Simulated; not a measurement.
**(AlN)n/(MgO)m (10-10) superlattices, wurtzite type**

Atoms and period relaxed at a fixed in-plane lattice; gaps on the mesh and listed points. Materials are held in the type named, stable or not.

The numbers are results of PBE (plane waves to 420 eV, PAW), not measurements. Scalar-relativistic, without spin–orbit coupling; PBE gaps are too small against experiment.

```tsv
n/m	in-plane lattice	period (Å)	PBE gap (eV)
3/3	AlN	17.02	2.38
3/5	AlN	22.97	2.09
4/4	AlN	22.71	2.20
5/3	AlN	22.44	2.40
5/5	AlN	28.39	2.08
```
